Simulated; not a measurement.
Base system: Pt in the fcc (Cu type) structure (space group Fm-3m, No. 225; a = 3.972 Å; relaxed with 0.1 eV smearing). Axes: x, y, z lie along the cube axes.

The values are results of PBE, PAW, 420 eV (no spin-orbit coupling), not measurements.

Base values:

The pressure is 0.0 GPa.

Modification: tensor shear ε_xy = +0.86 % (engineering shear γ = 0.0172), atoms relaxed at fixed cell.

Problem. What happens to the pressure and energy relative to the base?

Solution. The pressure (mean of the normal stresses, compression positive) stays essentially unchanged (0.0 GPa against 0.1 GPa); the energy increases by 1.0 meV/atom.

The cells carry an imposed strain or load. Whether these cells are dynamically stable was not tested. The final runs are not spin-polarised.
